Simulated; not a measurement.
Fermi-surface data of NbN (Fm-3m)

Data:

```yaml
crystal:
  lattice:
    - [0.00000, 2.19011, 2.19011]
    - [2.19011, 0.00000, 2.19011]
    - [2.19011, 2.19011, 0.00000]
  atoms:
    - { symbol: Nb, position: [0.50000, 0.50000, 0.50000] }
    - { symbol: N, position: [0.00000, 0.00000, 0.00000] }
```

Computed with PBEsol, rigid bands (plane waves, PAW, scalar-relativistic). Cell: cell and atoms relaxed with PBEsol.

density of states at the Fermi level: 0.932 states/(eV·cell), both spins
bare Sommerfeld coefficient: 1.10 mJ/(mol of atoms·K²)
Drude plasma energy: 10.1 eV
root-mean-square Fermi velocity: 9.4e5 m/s
resistivity times τ: 4.8 ×10⁻²² Ω·m·s

A metal at this level (no band gap); rigid bands, thermally averaged at 300 K, both spins. Spin-orbit coupling is left out. τ is one relaxation time for all states.

NbN (Fm-3m) is not the form stable at room temperature and pressure; it is a metastable, high-pressure, high- or low-temperature or hypothetical form.
